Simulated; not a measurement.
Consider the following.

End structure of the (100) surface of rock-salt TiC, B on all C sites of the top plane (bottom of the slab: a bare face, its two planes held):

```xyz
12
Lattice="3.0639 0.0000 0.0000 0.0000 3.0639 0.0000 0.0000 0.0000 27.0000" Properties=species:S:1:pos:R:3 pbc="T T T"
C      0.0000     0.0000     8.0597
Ti     1.5320     1.5320     8.0597
C      1.5320     1.5320    10.2262
Ti     0.0000     0.0000    10.2262
C      0.0000     0.0000    12.3787
Ti     1.5320     1.5320    12.3928
C      1.5320     1.5320    14.5664
Ti     0.0000     0.0000    14.5418
C      0.0000     0.0000    16.7279
Ti     1.5320     1.5320    16.6756
B      1.5320     1.5320    19.1512
Ti     0.0000     0.0000    18.8372
```

Set-up: 12 atoms, 10.9 Å thick at the start with caps and adatoms (thin: gaps and levels are the slab's own); mesh 12x12x1; 0.1 eV smearing; dipole correction on; 4 atoms held, the rest relaxed; start symmetry kept, larger cells not searched; no spin, no spin-orbit, no U. In PBE it is, or lies within 0.01 eV a 1x1 cell of, the lowest of the 2 structures of its composition computed so far; subsurface sites and larger cells were not tried.

### Question
Predict the work function of the top face from PBE.

### Answer
5.65 eV
